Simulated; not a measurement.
SnO₂ under load (space group P4_2/mnm), PBE, rigid bands. Condition of this run: biaxial stress in the c plane of -2 GPa (compression positive) (the target of the relaxation). Band gap 0.96 eV, N_c = 2.01e18 cm⁻³ and N_v = 5.06e19 cm⁻³ at 300 K, conductivity masses along y (a = (4.80, 0.00, 0.00) Å; b = (0.00, 4.80, 0.00) Å; c = (0.00, 0.00, 3.20) Å) of 0.205 mₑ (electrons) and 1.44 mₑ (holes). Take k_BT = 0.02585 eV.

Problem. What thermal injection velocity √(2k_BT/πm) limits a ballistic channel along the direction named?

Solution. 1.19e7 cm/s for electrons and 4.48e6 cm/s for holes, a ratio of √(m_h/m_e) = 2.65, for dilute carriers.

Problem. Find the intrinsic carrier density and the intrinsic Fermi level.

Solution. n_i = √(N_c N_v) exp(−E_g/2k_BT) = 1.01e19 × exp(−18.57) = 8.7e10 cm⁻³. The level lies (k_BT/2) ln(N_v/N_c) = 42 meV from mid-gap (positive towards the conduction band). Each 0.1 eV added to the gap lowers n_i by a factor of 6.9.

Problem. What built-in voltage has an abrupt junction with N_A = 1e17 and N_D = 1e17 cm⁻³, all dopants ionised?

Solution. V_bi = E_g/e − (k_BT/e) ln(N_c N_v/(N_A N_D)) = 0.96 − 0.02585 × 9.23 = 0.72 V, for the computed gap.

Rigid bands with the computed gap; masses take one relaxation time for all states. Spin-orbit coupling is left out; where it splits the top of the valence band, N_v and the p-type Seebeck coefficient come out somewhat high without it. Geometry: cell and atoms relaxed with PBEsol.
